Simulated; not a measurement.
**A computed series for Li: thickness series**

Take Li in the fcc (Cu type) structure (space group Fm-3m, No. 225; a = 4.321 Å) as the base. Axes: x, y, z lie along the cube axes.

Free-standing slabs (1 atom(s) a layer) normal to [111] with 15 Å of vacuum; in-plane cell held at bulk.

Method: PBEsol, PAW, 420 eV (spin-orbit coupling left out).

Notes on the quantities. excess energy per area of both faces: slab less bulk energy over the cell's area: twice a surface energy; uncertain by up to 0.1 J/m²; layer's space group: with vacuum.

| change | excess energy per area of both faces | layer's space group | shortest interatomic distance | thickness between the outermost nuclei |
|---|---|---|---|---|
| base | – | – | 5.774 bohr | – |
| 1 layer | – | P6/mmm (No. 191) | 5.774 bohr | – |
| 2 layers | 1.07 J/m² | P-3m1 (No. 164) | 5.548 bohr | 2.35 Å |
| 3 layers | 1.08 J/m² | P-3m1 (No. 164) | 5.613 bohr | 4.78 Å |
| 4 layers | 1.1 J/m² | P-3m1 (No. 164) | 5.608 bohr | 7.23 Å |
| 5 layers | 1.1 J/m² | P-3m1 (No. 164) | 5.607 bohr | 9.70 Å |
| 6 layers | 1.1 J/m² | P-3m1 (No. 164) | 5.604 bohr | 12.20 Å |
| 7 layers | 1.1 J/m² | P-3m1 (No. 164) | 5.606 bohr | 14.71 Å |

The excess energy carries the mismatch between the slab's and the bulk's meshes. Stability against distortions was not tested. This is not the structure that Li has at room temperature and ambient pressure.
